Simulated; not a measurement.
Functionals compared on OH on the 1x1 (0001) surface of hcp Ru, one in a 2x2 cell, started at the site 'hollow Ru-Ru-Ru over Ru at depth 2.1 Å', in the program (plane waves, PAW). The structure was relaxed with PBE; the other rows are single points on it, each with its references at the same level. Cutoff 420 eV (500 eV for r2SCAN).

Set-up: 18 atoms, 6.3 Å thick at the start under the adsorbate (thin: gaps and levels are the slab's own); mesh 6x6x1; 0.1 eV smearing; dipole correction on; 8 atoms held, the rest relaxed; no symmetry held; no spin, no spin-orbit, no U, no dispersion correction. At the end it is bonded to 3 Ru. In PBE this state lies 0.03 eV over the lowest of the starts that converged ('hollow Ru-Ru-Ru'). These notes are the PBE run's. Adsorption energies are against H2O(g) − ½ H2(g). A negative adsorption energy means that the adsorbate is more stable on the surface than in its reference.

| functional | adsorption energy (eV) | work function of the top face (eV) | change of the work function (eV) | rough cost of the single point |
|---|---|---|---|---|
| PBE | -0.08 | 3.28 | -1.72 | – |
| RPBE | 0.16 | 3.16 | -1.66 | about 110 core-seconds (a rough figure) |
| r2SCAN | -0.34 | 3.27 | -1.73 | about 4 core-minutes (a rough figure) |

The program is a first-principles code.
